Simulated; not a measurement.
For fluorite LaH₂, PBEsol (PAW) gives:

lattice parameter a: 5.595 Å
bulk modulus: 66.7 GPa

What does r²SCAN (plane waves, PAW) give for the same quantities?


- lattice constant a: 5.667 Å (goes up by 1.3 %)
- bulk modulus: 64.2 GPa (drops by 3.7 %)

Changes are worked out from the printed values.

Unless a cell is named, each level is at its own relaxed cell (PBEsol 14.60, r²SCAN 15.16 Å³/atom).

Caveats: the bulk modulus is −V dP/dV from two relaxed cells at ±2 % in volume (PBEsol, r²SCAN); the relaxation could not lower the start's symmetry, so the cell can be a saddle point above a distorted one (PBEsol, r²SCAN). The program's density-functional and Hartree–Fock values are scalar-relativistic unless marked +SOC, with PAW data made under PBE.
